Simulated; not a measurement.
Base system: VN in the rock salt structure (space group Fm-3m, No. 225; a = 4.1029 Å; weakly magnetic (sensitive to the mesh)).

Structures relaxed with r2SCAN/PAW, spin-orbit coupling left out.

Base:

Simulated powder pattern, Co Kα, λ = 1.79026 Å (kinematic, ideal powder, no thermal factors, no anomalous dispersion; the 10 strongest lines at most, above 2 %, up to 2θ = 90°):

```tsv
2θ (°)	I/Imax (%)	hkl
44.41	74	(111)
51.74	100	(200)
76.21	56	(220)
```

It is then changed as follows: Ga takes the place of V on all its sites; the structure is relaxed again.

Task: Where do the lines fall after the change?

Result: 
Simulated powder pattern, Co Kα, λ = 1.79026 Å (kinematic, ideal powder, no thermal factors, no anomalous dispersion; the 10 strongest lines at most, above 2 %, up to 2θ = 90°):

```csv
2θ (°),I/Imax (%),hkl
43.14,100,(111)
50.24,99,(200)
73.80,60,(220)
89.50,44,(311)
```

The indices refer to each structure's own conventional cell; one index is shown for lines that coincide.

Other magnetic orders, which the real material may have, were not ruled out. Whether these cells are dynamically stable was not tested. Seeded moments were not kept for the base. This is not the structure that GaN has at room temperature and ambient pressure.
